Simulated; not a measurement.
(GaN)6/(NbN)6 rock salt (001) superlattice on MgO (GaN and NbN held in this type, which need not be the stable form)

A (001) superlattice of 6 layers of GaN and 6 of NbN (both started in the rock salt type; on relaxing, the NbN layers moved together in pairs along the normal, away from ideal rock salt), in-plane lattice that of MgO; the cell holds Ga6N12Nb6 (GaN and NbN held in this type, which need not be the stable form). NbN is a metal, and barriers are from its Fermi level to the edges of the other layer.

Computed with PBE (plane waves to 420 eV, PAW). No spin–orbit coupling; the runs are not spin-polarised. Its k-point mesh 12×12×2, Fermi–Dirac width 0.05 eV.

period: 26.91 Å
in-plane lattice vector: 3.008 Å
strain of bulk GaN held on this lattice, in plane and along the normal: -0.34 %, then +0.34 %
strain of bulk NbN held on this lattice, in plane and along the normal: -3.80 %, then +2.11 %
hole barrier (PBE): 1.20 eV
electron barrier (PBE): -0.80 eV

The negative sign puts the Fermi level above GaN's conduction band edge in PBE, which makes gaps too small. Electrons then spill into the GaN layer and shift its potential, so both figures belong to this thin superlattice and are not the Schottky barriers of a thick junction.

```
CELL_PARAMETERS angstrom
      3.00776     0.00000     0.00000
      0.00000     3.00776     0.00000
      0.00000     0.00000    26.91368
ATOMIC_POSITIONS crystal
  Ga 0.00000 0.00000 0.00267
  N  0.50000 0.50000 0.99853
  Ga 0.50000 0.50000 0.08190
  N  0.00000 0.00000 0.08050
  Ga 0.00000 0.00000 0.16207
  N  0.50000 0.50000 0.16119
  Ga 0.50000 0.50000 0.24177
  N  0.00000 0.00000 0.24265
  Ga 0.00000 0.00000 0.32194
  N  0.50000 0.50000 0.32335
  Ga 0.50000 0.50000 0.40118
  N  0.00000 0.00000 0.40532
  Nb 0.00000 0.00000 0.49226
  N  0.50000 0.50000 0.48220
  Nb 0.50000 0.50000 0.56672
  N  0.00000 0.00000 0.57922
  Nb 0.00000 0.00000 0.66501
  N  0.50000 0.50000 0.65310
  Nb 0.50000 0.50000 0.73884
  N  0.00000 0.00000 0.75075
  Nb 0.00000 0.00000 0.83712
  N  0.50000 0.50000 0.82463
  Nb 0.50000 0.50000 0.91159
  N  0.00000 0.00000 0.92165
```
